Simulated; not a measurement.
Defect migration in LaCl3 (P6_3/m): Cl vacancy, charge state +1. Level of theory: PBE, PAW (plane waves to 420 eV).

64-site cell at the relaxed PBE lattice, the Γ point alone, smearing 0.01 eV, spin-restricted, no finite-size correction. No zero-point or tunnelling terms. Spin-orbit coupling is left out. The charge state is imposed; whether it is stable for some Fermi level was not computed. Forms of the defect that were not tried may lie lower.

Barriers: single points on a 2×2×2 k-point mesh shifted by half a step along c at the bands' geometries.

The step: one Cl atom jumps into the vacancy from a nearby Cl site; the atom moves 2.64 Å along (0.16, 0.31, 0.39) of the unit cell; the moving atom starts with neighbours Cl at 3.28, Cl at 3.33, Cl at 3.36, Cl at 3.53, Cl at 3.57; La at 2.94, La at 2.95, La at 3.09 Å and ends with Cl at 3.28, Cl at 3.33, Cl at 3.36, Cl at 3.53, Cl at 3.57; La at 2.94, La at 2.95, La at 3.09 Å.

Question: Give the migration barrier of this step at the level PBE, PAW.

Answer: 26 kJ/mol, the same both ways. At the saddle the moving atom has neighbours 2 Cl at 3.16, 2 Cl at 3.40; 2 La at 2.77 Å. The program found a first-order saddle point.
